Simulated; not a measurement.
**Input and output of a self-consistent single point for Li3Mg (I4/mmm, 4 atoms in the cell) (unnamed code)**

Computed with PBEsol, PAW files made with PBE (plane waves; the unnamed code).

This input was run:

Unnamed-code input:
```yaml
crystal:
  lattice:
    - [-2.15793000, 2.15793000, 4.27820000]
    - [2.15793000, -2.15793000, 4.27820000]
    - [2.15793000, 2.15793000, -4.27820000]
  atoms:
    - { symbol: Li, position_ang: [0.00000000, 0.00000000, 4.27820000] }
    - { symbol: Li, position_ang: [2.15793000, 0.00000000, 2.13910000] }
    - { symbol: Li, position_ang: [0.00000000, 2.15793000, 2.13910000] }
    - { symbol: Mg, position_ang: [0.00000000, 0.00000000, 0.00000000] }
basis:
  ecutwfc: 420.0 eV
kpoints:
  mp_grid: { grid: [11, 11, 11] }
hamiltonian:
  xc: pbesol
  pseudopotentials: { paw: { folder: ./paw }, kind: paw }
scf:
  occupations: { method: fermi_dirac, width: 0.05 eV }
output:
  forces: true
  eigenvalues: true
  stress: true
```

Output, abridged:

```
WARN dft: RAYON_NUM_THREADS=1 ignored (pool sized by the plan → 1); use --threads N
Pseudopotentials: kind: paw
Pseudopotential: Li, paw, valence charge 3
Pseudopotential: Mg, paw, valence charge 10
Crystal: 4 atoms, lattice volume = 79.689 Å³
Basis set: ecut = 420 eV, 1575 PW (Γ), exchange–correlation on 72×72×72 points (8 copies of the dense FFT grid, shifted against one another)
Bands: 14, of which v1, the nominal top of the filled ones, is band 10 counted from 1 (9 counted from 0)
Symmetry: 16 space group operations
Space group: I4/mmm (ITA 139), of the structure as read, at distance tolerance 4.3e-5 Å
k-points: 126 of 1331
PAW frozen core: Mg, regenerated for the run's functional, and the local potential with it
Initial density: superposition of atomic densities (chi_scale 0.1, normalization cell, long waves kept (reshape's long-wave potential 0.00 eV rms))
Initial wavefunctions: pseudopotential atomic-orbital guess
Eigensolver: davidson
Functional: x = pbesol(κ = 0.804, μ = 0.12345679012345678), c = pbesol(β = 0.046)
SCF iter   1: F=—  HF=-2521.417298 eV  |F-HF|=—  |Δ(HF+E_count)|=         —  Δρ=1.49e-2  dr2=4.71e-1  ethr=3.10e-3  ⟨swp⟩=4.6  Hψ=8287  notcnv=0
all-band conjugate gradients solve this SCF's bands
preconditioner: auto → Kerker (q_TF=auto, 2.148 Å⁻¹)
SCF iter   2: F=—  HF=-2521.281725 eV  |F-HF|=—  |Δ(HF+E_count)|=   1.36e-1  Δρ=9.87e-3  dr2=2.25e-1  ethr=2.48e-3  ⟨swp⟩=2.0  Hψ=3265  notcnv=0  defer=10
SCF iter   3: F=—  HF=-2521.178248 eV  |F-HF|=—  |Δ(HF+E_count)|=   1.03e-1  Δρ=1.40e-3  dr2=4.30e-3  ethr=1.19e-3  ⟨swp⟩=2.2  Hψ=2655  notcnv=0  defer=11
SCF iter   4: F=—  HF=-2521.176655 eV  |F-HF|=—  |Δ(HF+E_count)|=   1.59e-3  Δρ=3.83e-4  dr2=9.43e-5  ethr=2.27e-5  ⟨swp⟩=2.0  Hψ=2560  notcnv=0  defer=11
SCF iter   5: F=—  HF=-2521.176712 eV  |F-HF|=—  |Δ(HF+E_count)|=   5.71e-5  Δρ=8.73e-5  dr2=9.81e-6  ethr=4.97e-7  ⟨swp⟩=2.0  Hψ=2974  notcnv=0  defer=11
SCF iter   6: F=—  HF=-2521.176712 eV  |F-HF|=—  |Δ(HF+E_count)|=   2.65e-7  Δρ=1.67e-5  dr2=3.80e-7  ethr=5.16e-8  ⟨swp⟩=1.1  Hψ=1813  notcnv=0  defer=11
SCF iter   7: F=-2521.176712 eV  HF=-2521.176712 eV  |F-HF|=1.01e-9  |Δ(HF+E_count)|=   7.28e-8  Δρ=2.88e-6  dr2=9.40e-9  ethr=5.26e-10  ⟨swp⟩=5.7  Hψ=7373  notcnv=0
SCF 1 converged in 7 iterations: F = -2521.176712 eV  dr2 = 9.40e-9
SCF converged after 7 iterations
Free energy (F): -2521.176712 eV
Harris-Foulkes:  -2521.176712 eV  (|F-HF|=1.01e-9)
Internal energy: -2521.160648 eV  (E = F + TS)
E sigma→0 (E₀):  -2521.168680 eV
Entropy (-TS):   -0.016064 eV (-4.016 meV/atom)
Fermi energy:    2.374880 eV
--- Per-component energies (eV) ---
  E_band       = -644.456823
  E_kinetic    = 116.413475
  E_local      = -2325.600945  (includes V_loc(G=0)·N_el)
  E_nonlocal   = 137.412153
  E_hartree    = 792.289774
  E_xc         = -50.212224
  E_vxc        = -65.099078  (∫ρ·V_xc dr)
  E_paw        = -358.005664  (= ΣΔE_a)
  E_vpaw       = -92.162421  (= ΣTr[D̂ρ^β])
  E_aug_tail   = 0.000621  (compensation charges beyond the density's cutoff)
  E_ewald      = -833.516702
  E_core_change = 0.058862  (= ΣΔE_core)
  E_smearing   = -0.016064  (= −TS)
  E_closure    = 0.000000  (closes the sum)
  Σ components = -2521.176712   (vs F -2521.176712, Δ=0.00e0)
--- Forces (eV/Å), atoms counted from 1 ---
  atom   1  Li    -0.00000000     0.00000000    -0.00000000
   [... zero for the other atoms too ...]
  max |Σ_I F_I| component: 5.20e-18 eV/Å
--- Stress (GPa, compression-positive) ---
        0.081349       0.000000      -0.000000
        0.000000       0.081349       0.000000
        0.000000      -0.000000       0.079160
  P = ⅓ Tr σ = 0.0806 GPa (0.806 kbar)
  The stress holds the Pulay correction. Without it, at fixed plane waves, as pw.x and ABINIT print it: P = 0.0780 GPa
--- Band table (eV; the first three rows and the last of 126) ---
  k-point 0: bands = ["-73.1840", "-43.3575", "-43.3161", "-43.3052", "-40.1271", "-40.1271", "-40.1246", "-2.3291", "3.6095", "5.4351", "5.4351", "5.5022", "5.5022", "5.9029"]
  k-point 1: bands = ["-73.1840", "-43.3573", "-43.3158", "-43.3057", "-40.1271", "-40.1271", "-40.1246", "-2.2217", "3.7296", "4.3748", "4.6570", "5.1845", "5.4400", "6.2581"]
  k-point 2: bands = ["-73.1840", "-43.3567", "-43.3149", "-43.3071", "-40.1272", "-40.1271", "-40.1246", "-1.8995", "3.3629", "3.6199", "4.1605", "4.7023", "5.2856", "5.8709"]
  k-point 125: bands = ["-73.1840", "-43.3550", "-43.3183", "-43.3055", "-40.1271", "-40.1271", "-40.1246", "-1.1023", "0.0632", "3.0566", "3.5686", "6.1256", "6.7023", "9.8656"]
```

The run converged in 7 iterations.

The starting cell comes from a database of computed structures (which also holds hypothetical and non-ambient phases and stackings), without a prior relaxation at this level. The unnamed code's pressure includes its estimate of the finite-basis (Pulay) stress.
